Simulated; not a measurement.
The reference is ZrB2 (space group P6/mmm, No. 191; relaxed with 0.1 eV smearing).

```
ZrB2
1.0
    3.17143     0.00000     0.00000
   -1.58572     2.74654     0.00000
    0.00000     0.00000     3.54182
Zr B
1 2
Direct
  0.00000   0.00000   0.00000
  0.33333   0.66667   0.50000
  0.66667   0.33333   0.50000
```

Cartesian axes are those of the cell as printed.

The values are results of PBE, scalar-relativistic without spin-orbit coupling, not measurements.

Base values:

| Property | Result |
|---|---|
| Shortest interatomic distance | 1.831 Å |
| Band gap | zero |

Modification: uniaxial strain ε_xx = +3.94 %, all other strain components held at zero, atoms relaxed at fixed cell.

Problem. What happens to the energy relative to the base, stress, shortest interatomic distance and band gap?

Solution. The energy goes up by 26 meV/atom; the stress (xx, yy, zz, yz, xz, xy; compression positive) is (-19.5, -1.9, -4.2, 0.0, 0.0, 0.0) GPa; the shortest interatomic distance drops by 0.010 Å (1.831 Å → 1.821 Å); the band gap stays zero.

Stability against distortions was not tested. All final runs are without spin polarisation.
